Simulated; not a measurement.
A 48-atom cell of Os vacancy + N interstitial in hcp Os, charge 0, off equilibrium (a step of a relaxation). Method: PBE, PAW (plane waves to 420 eV). 4×4×4 shifted k-points, no spin polarisation. The relaxation began with Os on host sites and N off centre in the vacancy, which leaves the cell no symmetry (P1). No random moves were made. Other starts of this defect can end lower.

```
48
Lattice="8.263 0.000 0.000 0.000 9.541 0.000 0.000 0.000 8.693" Properties=species:S:1:pos:R:3 pbc="T T T"
Os    -0.051     3.186     3.246
Os     1.367     0.748     3.249
Os     1.352     4.051     1.058
Os    -0.013     1.583     5.449
Os    -0.018     3.155     7.588
Os     1.355     0.794     7.587
Os     1.361     3.975     5.441
Os     0.001     6.358     1.088
Os    -0.004     7.971     3.264
Os     1.375     5.589     3.281
Os     1.380     8.693     1.068
Os    -0.009     6.364     5.437
Os    -0.006     7.966     7.617
Os     1.376     5.571     7.595
Os     1.378     8.738     5.456
Os     2.831     1.537     1.062
Os     2.770     3.189     3.277
Os     4.159     0.785     3.280
Os     4.144     3.979     1.080
Os     2.747     1.578     5.441
Os     2.732     3.171     7.584
Os     4.136     0.788     7.598
Os     4.131     3.968     5.435
Os     2.740     6.372     1.087
Os     2.749     7.953     3.267
Os     4.131     5.558     3.260
Os     4.128     8.751     1.087
Os     2.753     6.362     5.433
Os     2.759     7.942     7.603
Os     4.133     5.565     7.602
Os     4.130     8.742     5.439
Os     5.510     1.589     1.079
Os     5.515     3.176     3.259
Os     6.870     0.790     3.288
Os     6.837     3.998     1.068
Os     5.518     1.589     5.444
Os     5.513     3.177     7.612
Os     6.918     0.815     7.613
Os     6.876     3.976     5.453
Os     5.539     6.367     1.088
Os     5.509     7.950     3.259
Os     6.890     5.558     3.270
Os     6.891     8.764     1.081
Os     5.507     6.356     5.430
Os     5.506     7.948     7.607
Os     6.884     5.573     7.597
Os     6.883     8.753     5.438
N      1.101     2.219     1.898
```

Question: Which atoms (counted from 1) feel the largest forces, and how much energy is released by the end of this relaxation?

Answer: 
| atom | Fx | Fy | Fz | size (eV/Å) |
|---|---|---|---|---|
| N48 | 0.47 | 0.28 | 0.14 | 0.57 |
| Os17 | -0.17 | -0.10 | -0.24 | 0.31 |
| Os1 | -0.19 | 0.06 | 0.09 | 0.22 |
| Os2 | -0.06 | -0.19 | 0.05 | 0.21 |
| Os16 | 0.00 | -0.19 | -0.04 | 0.19 |
| Os3 | -0.16 | 0.06 | -0.05 | 0.18 |
Relaxation lowers the energy by 0.14 eV.
